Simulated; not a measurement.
A bare TaN wire along [100], square section, 18 atoms a period, off equilibrium:

```yaml
crystal:
  lattice:
    - [15.50000, 0.00000, 0.00000]
    - [0.00000, 15.50000, 0.00000]
    - [0.00000, 0.00000, 4.42000]
  atoms:
    - { symbol: Ta, position: [0.35742, 0.35742, 0.00000] }
    - { symbol: N, position: [0.35742, 0.35742, 0.50000] }
    - { symbol: N, position: [0.35742, 0.50000, 0.00000] }
    - { symbol: Ta, position: [0.35742, 0.50000, 0.50000] }
    - { symbol: Ta, position: [0.35742, 0.64258, 0.00000] }
    - { symbol: N, position: [0.35742, 0.64258, 0.50000] }
    - { symbol: N, position: [0.50000, 0.35742, 0.00000] }
    - { symbol: Ta, position: [0.50000, 0.35742, 0.50000] }
    - { symbol: Ta, position: [0.50000, 0.50000, 0.00000] }
    - { symbol: N, position: [0.50000, 0.50000, 0.50000] }
    - { symbol: N, position: [0.50000, 0.64258, 0.00000] }
    - { symbol: Ta, position: [0.50000, 0.64258, 0.50000] }
    - { symbol: Ta, position: [0.64258, 0.35742, 0.00000] }
    - { symbol: N, position: [0.64258, 0.35742, 0.50000] }
    - { symbol: N, position: [0.64258, 0.50000, 0.00000] }
    - { symbol: Ta, position: [0.64258, 0.50000, 0.50000] }
    - { symbol: Ta, position: [0.64258, 0.64258, 0.00000] }
    - { symbol: N, position: [0.64258, 0.64258, 0.50000] }
```

The numbers are results of PBE (plane waves to 420 eV, PAW), not measurements. Mesh 1×1×14. No spin polarisation, so a magnetic state wasn't tested. Periodic along z alone, with about 11 Å of vacuum beside it. An idealised model, cut from the bulk lattice. Values not marked SOC lack spin–orbit coupling. Fermi–Dirac width 0.05 eV.

Q: What forces act on the atoms (eV/Å, in the order given)?

A: 
```csv
atom,Fx,Fy,Fz
Ta1,3.111,3.111,0.000
N2,-0.728,-0.728,0.000
N3,-1.425,0.000,0.000
Ta4,1.507,0.000,0.000
Ta5,3.111,-3.111,0.000
N6,-0.728,0.728,0.000
N7,0.000,-1.425,0.000
Ta8,0.000,1.507,0.000
Ta9,0.000,0.000,0.000
N10,0.000,0.000,0.000
N11,0.000,1.425,0.000
Ta12,0.000,-1.507,0.000
Ta13,-3.111,3.111,0.000
N14,0.728,-0.728,0.000
N15,1.425,0.000,0.000
Ta16,-1.507,0.000,0.000
Ta17,-3.111,-3.111,0.000
N18,0.728,0.728,0.000
```
